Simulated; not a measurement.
The parent structure is TaC in the rock salt structure (space group Fm-3m, No. 225; relaxed with 0.1 eV smearing).

```
CELL_PARAMETERS angstrom
      0.00000     2.23793     2.23793
      2.23793     0.00000     2.23793
      2.23793     2.23793     0.00000
ATOMIC_POSITIONS crystal
  C  0.00000 0.00000 0.00000
  Ta 0.50000 0.50000 0.50000
```

Cartesian axes are those of the cell as printed.

Level of theory: PBE (PAW, scalar-relativistic without spin-orbit coupling).

One change was made to it. Results:

| quantity | base | after |
|---|---|---|
| energy relative to the base (free energy F) | 0 meV/atom | +1.3 meV/atom |
| volume per atom | 11.21 Å³ | 11.27 Å³ |

Name the change that was made.
A. 5 GPa uniaxial tension along z
B. tensor shear ε_xy = −2.13 %
C. biaxial strain +4.61 %, plane normal [111]

A, 5 GPa uniaxial tension along z. For comparison, the energy relative to the base in the other runs: biaxial strain +4.61 %, plane normal [111] gives +84 meV/atom; tensor shear ε_xy = −2.13 % gives +11 meV/atom.

Only the symmetry that the load breaks is released, and stability is untested. The cell may lie outside the range where this phase exists.
